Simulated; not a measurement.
Cost and result by functional for the adsorption energy of F on the 1x1 (111) surface of ScAl3 (cut with top plane 3 Al + Sc), one in a 1x1 cell, started at the site 'bridge Al-Al (span 2.9 Å)', in the program (plane waves, PAW). Single points on the PBE structure, on one kind of machine; costs are rough ratios of the slab run's core time (references not counted) to the cheapest single point. r2SCAN's cost holds its higher cutoff (500 against 420 eV). Differences are taken against r2SCAN for comparison alone: no measured value is at hand, so the table doesn't rank accuracy.

Host crystal: ScAl3, a metal or without a clear band gap (PBE).

Slab: 17 atoms, 7.4 Å thick at the start under the adsorbate (thin: gaps and levels are the slab's own); k 6x6x1, smearing 0.1 eV, dipole-corrected; 8 atoms held, the rest relaxed; symmetry of the start imposed; no spin, no spin-orbit, no U, no dispersion correction. At the end F sits in a threefold hollow, 2.08 Å from two Al and 2.17 Å from one Sc. In PBE it is, or lies within 0.03 eV of, the lowest of the starts that converged. These notes are the PBE run's. Adsorption energies are against ½ F2(g). A negative adsorption energy means that the adsorbate is more stable on the surface than in its reference.

| functional | relative cost | adsorption energy (eV) | less r2SCAN (eV) |
|---|---|---|---|
| RPBE | 1 | -3.97 | 0.51 |
| r2SCAN | 2 | -4.48 | 0.00 |
| PBE (the relaxed run's value) | – | -4.18 | 0.29 |

The values span 0.51 eV, while the single points' costs differ by a factor of roughly 2. Differences are of unrounded values.

The program is a quantum-chemistry and plane-wave code.
